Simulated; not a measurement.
A 16-atom cell of Ga(N,As) started in the wurtzite structure, site fractions N 0.625, As 0.375, short-range order -0.07 among the nearest mixed sites (0 is random, a negative value favours unlike neighbours), space group P1 at the end. The mixed sublattice has 8 sites.

The mixing enthalpy is taken against the end members in the wurtzite type (which need not be the stable form of GaAs), relaxed in the same cell and mesh.

Calculation: PBE (plane waves to 420 eV, PAW). Scalar-relativistic, without spin–orbit coupling; PBE gaps are too small against experiment. Its k-point mesh 3×4×4, Fermi–Dirac width 0.01 eV.

```json
[
 {"cell": "GaN", "energy at zero smearing (eV)": "-33343.342", "PBE gap (eV)": "1.710"},
 {"cell": "GaAs", "energy at zero smearing (eV)": "-69118.652", "PBE gap (eV)": "0.171"},
 {"cell": "Ga8As3N5", "energy at zero smearing (eV)": "-46755.787", "PBE gap (eV)": "0.376"}
]
```

### Question
Work out the mixing enthalpy per mixed site and the interaction parameter Ω of a regular solution, and the gap bowing b.

### Answer
With x = 3/8 of the second end member, ΔH = [-46755.787 − 5/8 × (-33343.342) − 3/8 × (-69118.652)] / 8 = 412.0 meV against the separate end members. Ω = ΔH / x(1 − x) = 1758 meV. b = [5/8 × 1.710 + 3/8 × 0.171 − 0.376] / x(1 − x) = 3.23 eV, from this one cell.
